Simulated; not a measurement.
**SiGe (P6₃mc, No. 186; start mp-978534): smallest direct gap on the k points sampled by level of theory**

No measured value is used here.

| level (code) | value (eV) |
|---|---|
| LDA | 0.36 |
| PBEsol+SOC | 0.34 |
| r²SCAN+SOC | 0.73 |
| HSE06+SOC | 1.03 |
| PBE0 | 1.71 |
| r²SCAN0 | 1.86 |
| G0W0@PBEsol | 1.01 ± 0.005 |

Computed values are for a static lattice. Levels without +SOC have no spin–orbit coupling; where heavier elements are present it shifts gaps, mostly down, and can invert bands.  A ± on a computed value is a rough bar: the spread of its extrapolation, a floor set from checks against published values, or a statistical error. G0W0@PBEsol: filled d or f shells below the valence bands can shift G0W0 gaps through exchange with them, which wasn't tested here. Values are at the PBEsol cell. Cutoffs and k meshes differ between the levels. The program's density-functional and Hartree–Fock values are scalar-relativistic unless marked +SOC, with PAW data made under PBE.

A start named mp-… is a Materials Project structure, which can be a computed phase never made.

The program is a code for electronic structure.
